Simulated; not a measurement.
# Ca: stress against strain

Ca (fcc, Fm-3m, 42.198 Å³/atom and stress up to 0.01 GPa in the relaxed cell) under an equal strain ε in the (111) plane with the normal axis free, as in a coherent film. PBE in a plane-wave DFT program (PAW, default set), 420 eV, 21×21×21 Γ-centred mesh, Fermi-Dirac smearing 0.10 eV. Stress is positive for a compressed cell.

Here s stands for strain and y for stress xx.

| strain (%) | stress xx (GPa) |
|---|---|
| -1.25 | 0.57 |
| -0.83 | 0.38 |
| -0.42 | 0.19 |
| 0.00 | 0.01 |
| 0.42 | -0.17 |
| 0.83 | -0.34 |
| 1.25 | -0.50 |
| 2.50 | ? |

Fit y against s with a straight line, and predict the withheld value at s = 2.50.

Means: s 0, y 0.020. About the means, the sum of products is -2.0863 and the sum of squares of s is 4.8556; the slope is their ratio. Least squares gives y = 0.020 - 0.4297·s. Residuals (row less fit): 0.013, 0.003, -0.010, -0.010, -0.010, -0.003, 0.017; standard error 0.013 (degrees of freedom: 5). The slope gives the biaxial elastic modulus of this plane = about 43 GPa. At the withheld row, y = 0.020 - 0.4297 × 2.50 = -1.054 GPa. The calculation gives -0.95 GPa, 0.104 GPa above the prediction (6.8 % of the range of y with the withheld value included). The row lies outside the fitted rows, so this is an extrapolation. From the scatter of the fitted rows alone, a prediction at this place has a standard error of 0.019 GPa, so the miss is 5.5 times that.

A polynomial of degree 2 through the 12 other runs of the series gives -0.94 there, so most of the miss is curvature that the fit leaves out. In a metal these values are sensitive to mesh and smearing; energies are taken to zero smearing, stresses follow the free energy. Rows are the converged runs of the series near zero and its far end; series whose fitted rows scatter by over a few per cent of the range, as at a crossing or softening among them, aren't shown in this form, nor equations of state whose B0' disagrees with the runs' pressures. Most that stay on the fit to the last digits aren't either.
